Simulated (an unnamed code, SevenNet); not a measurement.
**Lattice parameter a of GaAsO₄ (P3₁21, No. 152) at several levels of theory**

No measured value is used here.

| level (code) | value (Å) |
|---|---|
| SevenNet-0 (SevenNet) | 5.108 |
| LDA (unnamed code) | 4.897 |
| PBE (unnamed code) | 5.114 |
| r²SCAN (unnamed code) | 5.000 |
| PBE0 (unnamed code) | 5.084 |

SevenNet-0, LDA, PBE, r²SCAN, PBE0: the relaxation could not lower the start's symmetry, so the cell can be a saddle point above a distorted one. Cutoffs and k meshes differ between the levels. The unnamed code's density-functional and Hartree–Fock values are scalar-relativistic unless marked +SOC, with PAW data made under PBE.

Machine-learned potentials (SevenNet-0) are trained on DFT data, which may include these solids.

The unnamed code is a first-principles code.
